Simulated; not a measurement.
Abridged output:

```
Relaxation: its limit of steps is 50 (relax.max_steps)
Pseudopotential: Zn, paw, valence charge 12
Pseudopotential: Si, paw, valence charge 4
Pseudopotential: P, paw, valence charge 5
Crystal: 8 atoms, lattice volume = 147.922 Å³
Basis set: ecut = 500 eV, 3747 PW (Γ), exchange–correlation on 192×192×192 points (64 copies of the dense FFT grid, shifted against one another)
Bands: 34, of which v1, the nominal top of the filled ones, is band 26 counted from 1 (25 counted from 0)
Symmetry: 8 space group operations
k-points: 75 of 729 (time reversal used)
Functional: x = r2scan, c = r2scan; τ floored in thin density (d = 2e-4 eV/Å³)
SCF iter   1: F=—  HF=-10969.299583 eV  |F-HF|=—  |Δ(HF+E_count)|=         —  Δρ=1.13e-2  dr2=1.31e-1  dr2_τ=5.08e-2  ethr=1.77e-3  ⟨swp⟩=9.1  Hψ=14837  notcnv=0  defer=2
SCF iter   2: F=—  HF=-10969.337453 eV  |F-HF|=—  |Δ(HF+E_count)|=   3.79e-2  Δρ=2.80e-3  dr2=8.62e-3  dr2_τ=5.06e-4  ethr=2.52e-4  ⟨swp⟩=2.9  Hψ=5408  notcnv=0  defer=190
SCF 1 converged in 9 iterations: F = -10969.329690 eV  dr2 = 3.37e-10
relax step   1: F+E_penalty+E_count = -10969.32969023 eV  Δ(F+E_penalty+E_count) = +0.000e0 eV  max|allowed force component| = 1.557e-2 eV/Å  Δτ_max = 0.0000 Å  (9 SCF iters, accepted)
Crystal: 8 atoms, lattice volume = 147.922 Å³
SCF iter   1: F=—  HF=-10969.329719 eV  |F-HF|=—  |Δ(HF+E_count)|=         —  Δρ=5.56e-5  dr2=4.70e-6  dr2_τ=2.56e-6  ethr=8.65e-9  ⟨swp⟩=3.3  Hψ=9201  notcnv=0  defer=190
SCF iter   2: F=—  HF=-10969.329721 eV  |F-HF|=—  |Δ(HF+E_count)|=   1.50e-6  Δρ=2.81e-5  dr2=1.12e-6  dr2_τ=1.11e-8  ethr=8.65e-9  ⟨swp⟩=2.9  Hψ=4283  notcnv=0  defer=190
SCF 2 converged in 5 iterations: F = -10969.329721 eV  dr2 = 7.24e-10
relax step   2: F+E_penalty+E_count = -10969.32972077 eV  Δ(F+E_penalty+E_count) = -3.055e-5 eV  max|allowed force component| = 5.716e-3 eV/Å  Δτ_max = 0.0007 Å  (5 SCF iters, accepted)
Crystal: 8 atoms, lattice volume = 147.922 Å³
SCF iter   1: F=—  HF=-10969.329718 eV  |F-HF|=—  |Δ(HF+E_count)|=         —  Δρ=3.21e-5  dr2=1.55e-6  dr2_τ=8.58e-7  ethr=3.04e-8  ⟨swp⟩=2.2  Hψ=5835  notcnv=0  defer=190
SCF iter   2: F=—  HF=-10969.329726 eV  |F-HF|=—  |Δ(HF+E_count)|=   7.55e-6  Δρ=1.62e-5  dr2=3.81e-7  dr2_τ=3.55e-9  ethr=2.97e-9  ⟨swp⟩=2.9  Hψ=5269  notcnv=0  defer=190
SCF 3 converged in 5 iterations: F = -10969.329726 eV  dr2 = 2.48e-10
relax step   3: F+E_penalty+E_count = -10969.32972553 eV  Δ(F+E_penalty+E_count) = -4.758e-6 eV  max|allowed force component| = 1.453e-6 eV/Å  Δτ_max = 0.0004 Å  (5 SCF iters, accepted)
[...]
Fermi energy:    7.723924 eV
--- Forces (eV/Å), atoms counted from 1 ---
  atom   1  Zn     0.00000000    -0.00000000    -0.00000000
  atom   2  Zn     0.00000000     0.00000000    -0.00000000
  atom   3  Si     0.00000000     0.00000000     0.00000000
  atom   4  Si     0.00000000    -0.00000000     0.00000000
  atom   5  P      0.00000000     0.00000306    -0.00000000
  atom   6  P      0.00000000    -0.00000306     0.00000000
  atom   7  P     -0.00000306     0.00000000     0.00000000
  atom   8  P      0.00000306    -0.00000000     0.00000000
--- Stress (GPa, compression-positive) ---
        1.660815       0.000000       0.000000
        0.000000       1.660815      -0.000000
        0.000000      -0.000000       3.414312
  P = ⅓ Tr σ = 2.2453 GPa (22.453 kbar)
--- Relaxed structure (3 steps of the walk, 3 accepted, 0 SCFs on fresh bases) ---
  atoms:
    - { symbol: Zn, position: [0.7499999999999999, 0.25000000000000006, 0.49999999999999994] }
    - { symbol: Zn, position: [-5.363592059416581e-35, 4.282877945753731e-36, -7.582605992424248e-35] }
    - { symbol: Si, position: [0.25000000000000006, 0.7499999999999999, 0.49999999999999994] }
    - { symbol: Si, position: [0.5, 0.5, -8.673829733031427e-36] }
    - { symbol: P, position: [0.14159613378463215, 0.12500000000000006, 0.5165961337846322] }
    - { symbol: P, position: [0.6084038662153678, 0.625, 0.4834038662153679] }
    - { symbol: P, position: [0.37500000000000006, 0.8584038662153679, 0.9834038662153679] }
    - { symbol: P, position: [0.875, 0.3915961337846321, 0.01659613378463215] }
```

What was computed, and what are the main results?

ZnSiP2, 8 atoms in the cell, with r2SCAN, PAW, 500 eV (without spin-orbit coupling). The last SCF converged to F = -10969.329726 eV, or -1371.1662 eV per atom, at a pressure of 2.25 GPa. The total energy compares only with runs of the same code, potentials and settings.

The cells carry an imposed strain or load. Whether these cells are dynamically stable was not tested. The cell was made from ZnSiP2 in the chalcopyrite structure (space group I-42d, No. 122) by this change: uniaxial strain ε_zz = −2.25 %.

Keys are those of the program.
